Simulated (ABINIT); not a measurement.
## Worked example: self-consistent single point of SiO₂ (P4_12_12, 12 atoms in the cell) in ABINIT

Method: PBE, norm-conserving pseudopotentials (PseudoDojo nc-sr-05 PBE standard) (plane waves; ABINIT).

Input as run:

```
# SiO2, PseudoDojo nc-sr-05 PBE standard
pp_dirpath "./"
pseudos "Si.upf, O.upf"
acell 3*1.0
rprim
         9.3620943947    0.0000000000    0.0000000000
         0.0000000000    9.3620943947    0.0000000000
         0.0000000000    0.0000000000   13.0023342998
natom 12
ntypat 2
znucl 14 8
typat 1 1 1 1 2 2 2 2 2 2 2 2
xred
         0.6986600000    0.6986600000    0.5000000000
         0.8013400000    0.1986600000    0.7500000000
         0.3013400000    0.3013400000    0.0000000000
         0.1986600000    0.8013400000    0.2500000000
         0.8935700000    0.7613900000    0.3201100000
         0.7386100000    0.3935700000    0.5701100000
         0.1064300000    0.2386100000    0.8201100000
         0.2613900000    0.6064300000    0.0701100000
         0.3935700000    0.7386100000    0.4298900000
         0.2386100000    0.1064300000    0.1798900000
         0.6064300000    0.2613900000    0.9298900000
         0.7613900000    0.8935700000    0.6798900000
ecut 1143 eV
occopt 1
nband 34
kptopt 1
ngkpt 3 3 2
nshiftk 1
shiftk 0 0 0
nstep 60
tolvrs 1.0e-11
prtwf 0
prtden 0
prtvol 1
enunit 2
```

Output, abridged:

```
 Symmetries : space group P4_1 2_1 2 (# 92); Bravais tP (primitive tetrag.)

 -outvars: echo values of preprocessed input variables --------
            acell      1.0000000000E+00  1.0000000000E+00  1.0000000000E+00 Bohr
             ecut      4.20044789E+01 Hartree
           enunit           2
              ixc     -101130
         kptrlatt        3    0    0      0    3    0      0    0    2
          kptrlen      2.60046686E+01
            natom          12
            nband          34
            ngfft          60      60      80
             nkpt           6
            nstep          60
             nsym           8
           ntypat           2
            rprim      9.3620943947E+00  0.0000000000E+00  0.0000000000E+00
                       0.0000000000E+00  9.3620943947E+00  0.0000000000E+00
                       0.0000000000E+00  0.0000000000E+00  1.3002334300E+01
          spgroup          92
           tolvrs      1.00000000E-11
            typat      1  1  1  1  2  2  2  2  2  2  2  2
             xred      6.9866000000E-01  6.9866000000E-01  5.0000000000E-01
                       8.0134000000E-01  1.9866000000E-01  7.5000000000E-01
                       3.0134000000E-01  3.0134000000E-01  0.0000000000E+00
                       1.9866000000E-01  8.0134000000E-01  2.5000000000E-01
                       8.9357000000E-01  7.6139000000E-01  3.2011000000E-01
                       7.3861000000E-01  3.9357000000E-01  5.7011000000E-01
                       1.0643000000E-01  2.3861000000E-01  8.2011000000E-01
                       2.6139000000E-01  6.0643000000E-01  7.0110000000E-02
                       3.9357000000E-01  7.3861000000E-01  4.2989000000E-01
                       2.3861000000E-01  1.0643000000E-01  1.7989000000E-01
                       6.0643000000E-01  2.6139000000E-01  9.2989000000E-01
                       7.6139000000E-01  8.9357000000E-01  6.7989000000E-01
            znucl       14.00000    8.00000

== DATASET  1 ==================================================================

 Real(R)+Recip(G) space primitive vectors, cartesian coordinates (Bohr,Bohr^-1):
 R(1)=  9.3620944  0.0000000  0.0000000  G(1)=  0.1068137  0.0000000  0.0000000
 R(2)=  0.0000000  9.3620944  0.0000000  G(2)=  0.0000000  0.1068137  0.0000000
 R(3)=  0.0000000  0.0000000 13.0023343  G(3)=  0.0000000  0.0000000  0.0769093
 Unit cell volume ucvol=  1.1396391E+03 bohr^3
 Angles (23,13,12)=  9.00000000E+01  9.00000000E+01  9.00000000E+01 degrees

 getcut: wavevector=  0.0000  0.0000  0.0000  ngfft=  60  60  80
         ecut(hartree)=     42.004   => boxcut(ratio)=   2.10890

12 -101130 2 -1 1510                          pspcod,pspxc,lmax,lloc,mmax
     nproj     2     2     2

12 -101130 2 -1 936                           pspcod,pspxc,lmax,lloc,mmax
     nproj     2     2     1

   5.56393725E+03                                ecore*ucvol(ha*bohr**3)

_setup2: Arith. and geom. avg. npw (full set) are   14807.722   14807.680

--- !BeginCycle
solver: {iscf: 7, nstep: 60, nline: 4, wfoptalg: 0, }
tolerances: {tolvrs: 1.00E-11, }
...

     iter   Etot(hartree)      deltaE(h)  residm     vres2
 ETOT  1  -148.88955206454    -1.489E+02 2.208E-01 2.277E+03
 ETOT  2  -149.33214531350    -4.426E-01 6.588E-03 1.383E+03
 ETOT  3  -149.80325845939    -4.711E-01 7.247E-03 3.539E+01
 ETOT  4  -149.80832565612    -5.067E-03 7.128E-04 3.412E+00
 ETOT  5  -149.80865308179    -3.274E-04 4.033E-04 2.409E-01
 ETOT  6  -149.80866443505    -1.135E-05 4.447E-04 1.762E-02
 ETOT  7  -149.80866502223    -5.872E-07 3.039E-04 3.488E-04
 ETOT  8  -149.80866503427    -1.203E-08 3.009E-04 2.101E-05
 ETOT  9  -149.80866503605    -1.783E-09 1.819E-04 3.304E-07
 ETOT 10  -149.80866503607    -2.169E-11 1.604E-04 2.947E-09
 ETOT 11  -149.80866503608    -5.514E-12 8.847E-05 1.273E-10
 ETOT 12  -149.80866503607     7.105E-12 7.329E-05 9.938E-12

 At SCF step   12       vres2   =  9.94E-12 < tolvrs=  1.00E-11 =>converged.

 Cartesian components of stress tensor (hartree/bohr^3)
  sigma(1 1)= -2.84539040E-04  sigma(3 2)=  0.00000000E+00
  sigma(2 2)= -2.84539040E-04  sigma(3 1)=  0.00000000E+00
  sigma(3 3)= -2.92551519E-04  sigma(2 1)=  0.00000000E+00

 ----iterations are completed or convergence reached----

 reduced coordinates (array xred) for   12 atoms
       0.698660000000      0.698660000000      0.500000000000
       0.801340000000      0.198660000000      0.750000000000
       0.301340000000      0.301340000000      0.000000000000
       0.198660000000      0.801340000000      0.250000000000
       0.893570000000      0.761390000000      0.320110000000
       0.738610000000      0.393570000000      0.570110000000
       0.106430000000      0.238610000000      0.820110000000
       0.261390000000      0.606430000000      0.070110000000
       0.393570000000      0.738610000000      0.429890000000
       0.238610000000      0.106430000000      0.179890000000
       0.606430000000      0.261390000000      0.929890000000
       0.761390000000      0.893570000000      0.679890000000
 cartesian forces (eV/Angstrom) at end:
    1      0.02097849756124     0.02097849756124    -0.00000000000000
    2     -0.02097849756124     0.02097849756124    -0.00000000000000
    3     -0.02097849756124    -0.02097849756124    -0.00000000000000
    4      0.02097849756124    -0.02097849756124    -0.00000000000000
    5     -0.29079788075735     0.05258639256566    -0.40515779344896
    6     -0.05258639256566    -0.29079788075735    -0.40515779344896
    7      0.29079788075735    -0.05258639256566    -0.40515779344896
    8      0.05258639256566     0.29079788075735    -0.40515779344896
    9     -0.29079788075735    -0.05258639256566     0.40515779344896
   10     -0.05258639256566     0.29079788075735     0.40515779344896
   11      0.29079788075735     0.05258639256566     0.40515779344896
   12      0.05258639256566    -0.29079788075735     0.40515779344896
 frms,max,avg= 2.3660641E-01 4.0515779E-01   0.000E+00  0.000E+00  0.000E+00 e/A
 length scales=  1.000000000000  1.000000000000  1.000000000000 bohr
              =  0.529177208590  0.529177208590  0.529177208590 angstroms
 Fermi (or HOMO) energy (hartree) =  -0.02020   Average Vxc (hartree)=  -0.31036
 Eigenvalues (hartree) for nkpt=   6  k points:
 kpt#   1, nband= 34, wtk=  0.05556, kpt=  0.0000  0.0000  0.0000 (reduced coord)
  -0.73675   -0.70263   -0.70263   -0.65840   -0.65705   -0.65668   -0.65632   -0.65632
  -0.37161   -0.29345   -0.29345   -0.23581   -0.23177   -0.23177   -0.21301   -0.20772
  -0.13091   -0.13040   -0.13040   -0.10982   -0.10669   -0.09589   -0.08769   -0.08676
  -0.08676   -0.06944   -0.06944   -0.06586   -0.04564   -0.03081   -0.03081   -0.02020
   0.19620    0.30919
 prteigrs : prtvol=0 or 1, do not print more k-points.

 Fermi (or HOMO) energy (eV) =  -0.54979   Average Vxc (eV)=  -8.44544
 Eigenvalues (   eV  ) for nkpt=   6  k points:
 kpt#   1, nband= 34, wtk=  0.05556, kpt=  0.0000  0.0000  0.0000 (reduced coord)
 -20.04807  -19.11941  -19.11941  -17.91603  -17.87918  -17.86920  -17.85951  -17.85951
 -10.11207   -7.98521   -7.98521   -6.41660   -6.30667   -6.30667   -5.79622   -5.65227
  -3.56229   -3.54835   -3.54835   -2.98837   -2.90322   -2.60923   -2.38621   -2.36077
  -2.36077   -1.88950   -1.88950   -1.79210   -1.24205   -0.83842   -0.83842   -0.54979
   5.33878    8.41336
 prteigrs : prtvol=0 or 1, do not print more k-points.

--- !EnergyTerms
comment             : Components of total free energy in Hartree
kinetic             :  9.83562285283634E+01
hartree             :  6.03606940635684E+01
xc                  : -4.05674585760981E+01
Ewald energy        : -8.11767888318699E+01
psp_core            :  4.88219210826911E+00
local_psp           : -1.71731321789025E+02
non_local_psp       : -1.99322105392769E+01
total_energy        : -1.49808665036069E+02
total_energy_eV     : -4.07650108985062E+03
band_energy         : -1.76627467920092E+01
...

-Cartesian components of stress tensor (GPa)         [Pressure=  8.4500E+00 GPa]
- sigma(1 1)= -8.37142616E+00  sigma(3 2)=  0.00000000E+00
- sigma(2 2)= -8.37142616E+00  sigma(3 1)=  0.00000000E+00
- sigma(3 3)= -8.60716140E+00  sigma(2 1)=  0.00000000E+00

 Calculation completed.
```

The run converged in 12 iterations.

The starting cell comes from a database of computed structures (which also holds hypothetical and non-ambient phases and stackings), without a prior relaxation at this level. Its lattice was rescaled by a random factor within 2.5 % of one. With a pressure of about 8 GPa the cell is away from its equilibrium volume at this level.

Cost on one core of a shared machine: roughly 2 min.
